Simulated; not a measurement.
Band offset of SrTe/KBr (110) on SrTe by the potential line-up, from a (110) superlattice of 7 layers of SrTe and 7 of KBr (both in the rock salt type), in-plane lattice that of SrTe; the cell holds Sr7Te7K7Br7. Offsets are the edge of KBr less that of SrTe.

Methods: PBE (plane waves to 420 eV, PAW); HSE06 (plane waves to 420 eV, PAW). Geometries and values that name no level are of the first. Scalar-relativistic, without spin–orbit coupling; with elements this heavy it can move edges by tenths of an eV. Its k-point mesh 5×4×1, Fermi–Dirac width 0.01 eV. HSE06 ran on meshes of its own (4×3×4); its edges and gaps are taken over the mesh and over extra points off it, mostly where PBE has its edges.

| quantity (eV) | SrTe | KBr |
|---|---|---|
| valence edge over the bulk's mean potential (HSE06) | 1.537 | -1.880 |
| conduction edge over the same (HSE06) | 4.044 | 3.578 |

In the superlattice the mean electrostatic potential energy in KBr lies +0.531 eV against that in SrTe (PBE).

Work out the offsets.

Valence: -1.880 − (1.537) + (+0.531) = -2.89 eV. Conduction: 3.578 − (4.044) + (+0.531) = +0.07 eV.
